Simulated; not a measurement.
Step 2 of the relaxation of Ru vacancy + Os on the Ru site in hcp Ru, charge 0: positions (Å) and forces (eV/Å). Method: PBE, PAW (plane waves to 420 eV). 4×4×4 shifted k-points, no spin polarisation. The relaxation began from host sites. No random moves were made, so the site's symmetry is held.

```
47
Lattice="8.1642 0.0000 0.0000 0.0000 9.4272 0.0000 0.0000 0.0000 8.5861" Properties=species:S:1:pos:R:3:forces:R:3 pbc="T T T"
Ru     0.0028     3.0891     3.2083   -0.0085    0.1566   -0.0544
Ru     1.3257     0.8066     3.2161    0.1236   -0.0611   -0.0473
Os     1.3516     3.9081     1.0733    0.0380    0.0832    0.0000
Ru     0.0010     1.5686     5.3663   -0.0009   -0.0108    0.0000
Ru     0.0028     3.0891     7.5243   -0.0085    0.1566    0.0544
Ru     1.3257     0.8066     7.5165    0.1236   -0.0611    0.0473
Ru     1.3440     3.9184     5.3663    0.0350    0.0441    0.0000
Ru    -0.0039     6.2895     1.0733    0.0043   -0.0311    0.0000
Ru    -0.0015     7.8852     3.2192    0.0133   -0.1513    0.0205
Ru     1.3535     5.4965     3.2224    0.0381    0.0651    0.0091
Ru     1.3544     8.6621     1.0733    0.0299   -0.0517    0.0000
Ru    -0.0026     6.2981     5.3663    0.0056   -0.0645    0.0000
Ru    -0.0015     7.8852     7.5134    0.0133   -0.1513   -0.0205
Ru     1.3535     5.4965     7.5102    0.0381    0.0651   -0.0091
Ru     1.3646     8.6602     5.3663    0.0064   -0.0612    0.0000
Ru     2.7342     1.5711     1.0733   -0.0325   -0.0119    0.0000
Ru     2.7090     3.1350     3.2224    0.1262    0.0961    0.0262
Ru     4.0808     0.7797     3.2195   -0.0024   -0.0173   -0.0112
Ru     4.0810     3.9347     1.0733    0.0118    0.0232    0.0000
Ru     2.7114     1.5565     5.3663    0.0353    0.0461    0.0000
Ru     2.7090     3.1350     7.5102    0.1262    0.0961   -0.0262
Ru     4.0808     0.7797     7.5131   -0.0024   -0.0173    0.0112
Ru     4.0844     3.9155     5.3663   -0.0050    0.1093    0.0000
Ru     2.6847     6.2816     1.0733    0.1031   -0.0196    0.0000
Ru     2.7168     7.8544     3.2172    0.0562   -0.0918   -0.0112
Ru     4.0850     5.4995     3.2243   -0.0135    0.0739   -0.0199
Ru     4.0841     8.6358     1.0733   -0.0027   -0.0286    0.0000
Ru     2.7190     6.2836     5.3663   -0.0051   -0.0273    0.0000
Ru     2.7168     7.8544     7.5154    0.0562   -0.0918    0.0112
Ru     4.0850     5.4995     7.5083   -0.0135    0.0739    0.0199
Ru     4.0834     8.6437     5.3663    0.0005   -0.0421    0.0000
Ru     5.4178     1.5692     1.0733    0.0506    0.0045    0.0000
Ru     5.4586     3.1357     3.2214   -0.1329    0.0871    0.0208
Ru     6.8352     0.8130     3.2137   -0.1164   -0.0711   -0.0450
Ru     6.8201     3.9063     1.0733   -0.0395    0.0553    0.0000
Ru     5.4515     1.5593     5.3663   -0.0331    0.0402    0.0000
Ru     5.4586     3.1357     7.5112   -0.1329    0.0871   -0.0208
Ru     6.8352     0.8130     7.5189   -0.1164   -0.0711    0.0450
Ru     6.8203     3.9205     5.3663   -0.0181    0.0276    0.0000
Ru     5.4793     6.2874     1.0733   -0.1156   -0.0412    0.0000
Ru     5.4495     7.8571     3.2165   -0.0636   -0.0970   -0.0041
Ru     6.8080     5.4951     3.2239   -0.0393    0.0742   -0.0011
Ru     6.8103     8.6689     1.0733   -0.0185   -0.0694    0.0000
Ru     5.4483     6.2861     5.3663   -0.0077   -0.0320    0.0000
Ru     5.4495     7.8571     7.5161   -0.0636   -0.0970    0.0041
Ru     6.8080     5.4951     7.5087   -0.0393    0.0742    0.0011
Ru     6.7984     8.6636     5.3663   -0.0034   -0.0692    0.0000
```

The cell's energy here lies 0.016 eV above the relaxed end, reached after 4 steps.
